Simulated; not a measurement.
Troubleshooting the program: a failed run on RbBiO₃ (R3c, 10 atoms in the cell). The aim is a self-consistent single point with DFT, PBEsol, plane waves, default PAW files made with PBE.

Cell that was meant: a = 6.4508 Å, b = 6.4508 Å, c = 6.4508 Å, α = 56.71°, β = 56.71°, γ = 56.71°.

Part of the input:

Input:
```yaml
  xc: pbesol
  pseudopotentials: { kind: paw }
scf:
  occupations: { method: smearing, width: 0.02 Ry }
output:
  forces: true
  eigenvalues: true
```

Output (repeated stretches shortened):

```
Error: YAML parse error: error: line 23 column 26: unknown occupation method `smearing` (expected fermi_dirac | gaussian | methfessel_paxton | cold | fixed | tetrahedron | tetrahedron_uncorrected | explicit)
  --> <input>:23:26
   |
21 |   pseudopotentials: { kind: paw }
22 | scf:
23 |   occupations: { method: smearing, width: 0.02 Ry }
   |                          ^ unknown occupation method `smearing` (expected fermi_dirac | gaussian | methfessel_paxton | cold | fixed | tetrahedron | [...]
24 | output:
25 |   forces: true
   |
```

Problem. From the messages shown, name the fault and mend the input.

Solution. The fault is a value that the program does not know. The key takes a closed list of words, and names differ between codes. To fix it, use one of the words that the key accepts. The program stopped before any SCF iteration.

An input that runs soundly differs in these lines (not the only fix; some lines may just follow from the change or write a value another way):
```diff
-  occupations: { method: smearing, width: 0.02 Ry }
+  occupations: { method: gaussian, width: 0.02 Ry }
```

With that input, the run converged in 7 iterations: free energy E − TS (on the zero of these files) -34275.6402 eV; pressure -5.45 GPa; largest force (vector length) 1.547 eV/Å (DFT, PBEsol, plane waves, default PAW files made with PBE).

On the sound input: the starting cell was generated: these elements placed on a structure prototype, without a prior relaxation; it need not be a known phase or ordering of this composition. With a pressure of about -5 GPa the cell is away from its equilibrium volume at this level. Forces in this geometry exceed 1 eV/Å. The program's pressure includes its estimate of the finite-basis (Pulay) stress. A gap is left out here, as mesh or smearing make it unsure.
